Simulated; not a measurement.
The parent structure is Au in the fcc (Cu type) structure (space group Fm-3m, No. 225; a = 4.1579 Å; relaxed with 0.1 eV smearing). Axes: x, y, z lie along the cube axes.

The values are results of PBE, PAW, 420 eV (no SOC), earlier PAW set, not measurements.

Before the change:

The volume per atom is 17.97 Å³.

It is then changed as follows: uniaxial stress, 0.5 GPa compression along x; all other stress components relax to zero.

Question: Estimate the effect on the energy relative to the base and volume per atom.

Answer: The energy grows by 0.7 meV/atom; the volume per atom is nearly the same (17.97 Å³ against 17.95 Å³).

Load acts through the strain it causes; cell and atoms are relaxed under it. Beyond what the load breaks, stability against distortions was not tested.
